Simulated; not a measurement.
# Several settings converged on ZnBiF₆ (R3, 8 atoms in the cell)

```
CELL_PARAMETERS angstrom
      2.76096     1.59404     4.76470
     -2.76096     1.59404     4.76470
      0.00000    -3.18808     4.76470
ATOMIC_POSITIONS crystal
  Zn 0.50350 0.50350 0.50350
  Bi 0.00000 0.00000 0.00000
  F  0.64137 0.83732 0.26069
  F  0.35863 0.16268 0.73931
  F  0.26069 0.64137 0.83732
  F  0.73931 0.35863 0.16268
  F  0.83732 0.26069 0.64137
  F  0.16268 0.73931 0.35863
```

Base method: LDA (PW92), default PAW files made with PBE (plane waves).

Base settings: basis.ecutwfc = 30.9 Ry; kpoints.mp_grid.grid = 6 6 6; hamiltonian.xc = lda; hamiltonian.pseudopotentials = {kind: paw} (the program's default PAW files); scf.occupations.method = fermi_dirac; scf.occupations.width = 0.0073 Ry.

The count of work is k-points × plane waves × bands × iterations; it is no time. Core times come from one kind of shared machine, to one figure; runs under 30 s give none.

**The k-point mesh**

Only quantities that move along the ladder and can be compared are tabulated.

| kpoints.mp_grid.grid | free energy less the last step's (meV/atom) | pressure (GPa) | largest difference of a force vector from the last step's (eV/Å) | count of work / last |
|---|---|---|---|---|
| 1 1 1 | 168.02 | 1.19 | 0.677 | 0.0072 |
| 2 2 2 | -9.45 | -2.72 | 0.029 | 0.018 |
| 3 3 3 | -0.48 | -2.57 | 0.009 | 0.030 |
| 5 5 5 | 0.20 | -2.57 | 0.004 | 0.10 |
| 6 6 6 | 0.01 | -2.57 | 0.001 | 0.18 |
| 8 8 8 | 0.00 | -2.57 | 0.000 | 0.40 |
| 11 11 11 | 0.00 | -2.57 | 0.000 | 1.0 |

Coarsest kpoints.mp_grid.grid that holds the pressure within 0.2 GPa of the last step, with all finer ones: 2 2 2, at 0.018 of the last step's count of work; the step before is off by 3.8 GPa.

Coarsest kpoints.mp_grid.grid that holds the free energy within 2 meV/atom of the last step, with all finer ones: 3 3 3, at 0.030 of the last step's count of work; the step before is off by 9.4 meV/atom.

Coarsest kpoints.mp_grid.grid that holds the forces within 0.005 eV/Å of the last step, with all finer ones: 5 5 5, at 0.10 of the last step's count of work; the step before is off by 0.009 eV/Å.

**The k-point mesh at a smearing width of 0.05 eV**

In this ladder: scf.occupations.width = 0.0037 Ry.

Only quantities that move along the ladder and can be compared are tabulated.

```tsv
kpoints.mp_grid.grid	free energy less the last step's (meV/atom)	largest difference of a force vector from the last step's (eV/Å)	count of work / last	core time / last (rough)
3 3 3	0.21	0.009	0.0082	–
4 4 4	0.63	0.005	0.017	–
5 5 5	0.43	0.012	0.031	–
7 7 7	-0.16	0.002	0.073	0.07
10 10 10	0.00	0.000	0.21	0.2
12 12 12	0.00	0.000	0.36	0.3
17 17 17	0.00	0.000	1.0	1
```

Coarsest kpoints.mp_grid.grid that holds the free energy within 0.5 meV/atom of the last step, with all finer ones: 5 5 5, at 0.031 of the last step's count of work; the step before is off by 0.63 meV/atom.

Coarsest kpoints.mp_grid.grid that holds the forces within 0.005 eV/Å of the last step, with all finer ones: 7 7 7, at 0.073 of the last step's count of work and about 0.07 of the last step's time; the step before is off by 0.012 eV/Å.

**The width of Gaussian smearing**

In this ladder: kpoints.mp_grid.grid = 10 10 10; scf.occupations.method = gaussian.

Narrow widths need finer meshes than wide ones, so the last steps can hold mesh noise.

Only quantities that move along the ladder and can be compared are tabulated; pressure and forces are left out, as mesh noise rules them at narrow widths.

```csv
scf.occupations.width,free energy less the last step's (meV/atom),energy extrapolated to zero width less the last step's (meV/atom),core time / last (rough)
0.0735 Ry,-43.49,-8.37,0.9
0.0367 Ry,-13.46,-1.65,0.9
0.022 Ry,-4.83,-0.14,1
0.0073 Ry,0.00,0.00,1
```

Widest scf.occupations.width that holds the energy extrapolated to zero width within 0.5 meV/atom of the last step, with all finer ones: 0.022 Ry; the step before is off by 1.7 meV/atom.

Widest scf.occupations.width that holds the free energy within 2 meV/atom: not settled: the last two steps still differ by 4.8 meV/atom, over half the tolerance, so the ladder does not show it.

The extrapolation to zero width removes most of the smearing's effect on the energy.

On the base run: the starting cell comes from a database of computed structures (which also holds hypothetical and non-ambient phases and stackings), without a prior relaxation at this level. Its lattice was rescaled by up to half a per cent. One atom was moved a little off its site on purpose. The program's pressure includes its estimate of the finite-basis (Pulay) stress.

Left out of this page: 2 runs of the series outside the window shown, repeating another row's setting, or not comparable.

Keys are those of the program.
